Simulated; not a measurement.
DFT, LDA, plane waves, the program's default PAW files: Cs2Hg3I8, supercell, atoms displaced (from the phase in space group 1, mp-540574) (I8Cs2Hg3), 13 atoms. Basis and mesh were picked for this test and aren't claimed converged.

```
Item                                                             Value
------------------------------  --------------------------------------
cell                            7.49, 7.89, 11.79 Å; 83.9, 71.5, 70.8°
distance to the nearest atom                            2.64 to 3.89 Å
task                                                      single point
k mesh                                                           4×2×2
hamiltonian.xc                                                     lda
kind of files                                                      paw
scf.occupations.method                                        gaussian
scf.occupations.width                                          0.05 eV
scf.initial_density.chi_scale                                      0.1
output.forces                                                     true
binding of workers (--pin)                                         off
k-point pools (--kpoint-pools)                                       1
memory maximum (--max-ram)                                        8GiB
accuracy                                              medium (default)
basis.precision                                         auto (default)
basis.xc_grid                                              1 (default)
scf.eigensolver.kind                                    auto (default)
scf.convergence.dr2_threshold                    6.24327e-07 (default)
scf.lower_state_search                                 light (default)
k-points after symmetry                                             12
bands at the start                                                 120
electrons                                                          214
plane waves at Γ                                                 12239
cutoff (eV)                                                        420
FFT grid                                                      54×54×80
symmetry operations                                                  1
```

Settings of this run: scf.mixing.algorithm = anderson, scf.mixing.preconditioner = auto, scf.mixing.ndim = 1, scf.algorithm = auto; 4 threads.

```
iteration  dr2 (eV)    Hψ
---------  --------  ----
1            1.50e1  6012
2            2.42e0  2493
3           9.01e-1  1819
4           3.62e-1  2011
5           1.71e-1  1515
6           8.30e-2  1776
7           4.09e-2  1368
8           2.06e-2  1365
9           1.04e-2  1725
10          5.33e-3  1358
11          2.75e-3  1358
12          1.42e-3  1358
13          7.40e-4  1358
14          3.85e-4  1358
15          2.01e-4  1381
16          1.05e-4  1358
17          5.53e-5  1380
18          2.91e-5  1365
19          1.53e-5  1358
20          8.09e-6  1358
21          4.27e-6  1358
22          2.26e-6  1358
23          1.20e-6  1358
24          6.38e-7  1358
25          3.35e-7  3432
```

It converged after 25 SCF iterations.

Task: Which change of one setting makes this cycle converge in far fewer steps?

Result: Several could match; the one computed here: scf.mixing.ndim = not set (10 SCF iterations) or scf.mixing.ndim = 4 (10 SCF iterations) or scf.mixing.ndim = 16 (10 SCF iterations), all else kept. In that run the program took: scf.eigensolver.kind band_cg, --slots 4. The first change moves the result by: energy under 0.001 meV/atom, forces (largest component) 0.071 meV/Å. Counts are of single runs.

Keys are those of the program.
